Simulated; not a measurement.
A stack in vacuum: 2 layers of HfS2, twisted by 32.2° from the antiparallel setting (HfS2 octahedral (1T)).

Method: PBE+D3(BJ) (plane waves to 420 eV, PAW). No spin–orbit coupling; PBE gaps are too small against experiment. Its k-point mesh 3×3×1, Fermi–Dirac width 0.01 eV. A dipole correction is on.

Q: Predict its spacing, binding and gap.

A: gap between facing atomic planes: 3.13 Å
step of the vacuum level across the stack (top less bottom): 0.00 eV
interaction energy of the frozen layers: -19.4 meV/Å²
interaction energy without the D3 term at this geometry: +3.7 meV/Å²
PBE gap over the mesh and listed points off it: 1.22 eV
valence and conduction edges under the vacuum level of the lower face: 6.36 and 5.14 eV
